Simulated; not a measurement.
O on the 1x1 (001) surface of tetragonal MoSi2 (cut with top plane Si), one in a 1x1 cell, energies for each (10.3 Å²). Energies are against ½ O2(g), without zero-point or thermal terms; each row is named by its start.

Host crystal: tetragonal MoSi2, a metal or without a clear band gap (PBE).

All values below come from PBE (plane waves to 420 eV, PAW).

**Question.** Which site binds most strongly?
A. bridge Si-Si (span 3.2 Å)
B. over Mo at depth 1.2 Å
C. top Si

**Answer.** A, bridge Si-Si (span 3.2 Å). Adsorption energies: bridge Si-Si (span 3.2 Å) -2.57 eV; top Si -1.84 eV; over Mo at depth 1.2 Å -0.96 eV.
